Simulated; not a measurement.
Formation energies carbides, borides, silicides and germanides

Each is the energy of the compound less that of its elements in their usual solids (graphite, black P, α-B, solid Br, I and Hg) or diatomic gases, per atom. Values in eV/atom.

Computed with an electronic-structure code (plane waves, PAW), its PAW set soft_1, cutoff 420 eV, 500 eV for r2SCAN. The structures are at rest with PBE+D3(BJ); other levels are single points on them. HSE06 runs on coarser k-point meshes, mended by the PBE difference between the two meshes. Some cells are metallic or hold partly filled levels, where a hybrid on a coarse mesh is less sure. Neutral cells; Fermi-Dirac smearing of at most 0.05 eV in the solids, energies taken to zero width. The lattices are those relaxed with PBE+D3(BJ), so at other levels the solids can be strained, which adds to the spread. A dispersion term (D3(BJ), or D4 for r2SCAN) was computed beside these levels and is taken off wherever the name lacks it. Space groups of crystals are read within 0.01 Å. Nuclei at rest; no vibrational terms. The structures are the rest points that the relaxations reached, not proven lowest. † marks rows with a model cell or a structure that isn't matched here to a measured phase.

```json
[
 {"system": "SiGeC2 (P-4m2) †", "PBE": "0.12", "PBE+D3(BJ)": "0.06", "r2SCAN": "0.04", "r2SCAN+D4": "0.02", "HSE06": "0.06"},
 {"system": "SiC4 (Pn-3m) †", "PBE": "0.81", "PBE+D3(BJ)": "0.88", "r2SCAN": "0.81", "r2SCAN+D4": "0.84", "HSE06": "0.86"},
 {"system": "SiC (2H, wurtzite)", "PBE": "-0.21", "PBE+D3(BJ)": "-0.27", "r2SCAN": "-0.30", "r2SCAN+D4": "-0.32", "HSE06": "-0.28"},
 {"system": "SiC (Pm-3n) †", "PBE": "0.01", "PBE+D3(BJ)": "0.01", "r2SCAN": "-0.04", "r2SCAN+D4": "-0.05", "HSE06": "-0.04"},
 {"system": "SiC (P6₃/mmc) †", "PBE": "0.24", "PBE+D3(BJ)": "0.18", "r2SCAN": "0.19", "r2SCAN+D4": "0.16", "HSE06": "0.21"},
 {"system": "SiC (R-3m) †", "PBE": "0.12", "PBE+D3(BJ)": "0.07", "r2SCAN": "0.08", "r2SCAN+D4": "[?]", "HSE06": "0.08"},
 {"system": "SiGeC2 (P3m1) †", "PBE": "0.13", "PBE+D3(BJ)": "0.08", "r2SCAN": "0.05", "r2SCAN+D4": "[?]", "HSE06": "0.07"},
 {"system": "SiC (4H)", "PBE": "-0.21", "PBE+D3(BJ)": "-0.28", "r2SCAN": "-0.30", "r2SCAN+D4": "[?]", "HSE06": "-0.28"},
 {"system": "Si7C (P-43m) †", "PBE": "0.19", "PBE+D3(BJ)": "0.17", "r2SCAN": "0.19", "r2SCAN+D4": "0.18", "HSE06": "0.19"}
]
```

Some entries are withheld; supply them.


- SiC (R-3m) †, r2SCAN+D4: 0.06
- SiGeC2 (P3m1) †, r2SCAN+D4: 0.03
- SiC (4H), r2SCAN+D4: -0.33

The program is an electronic-structure code.
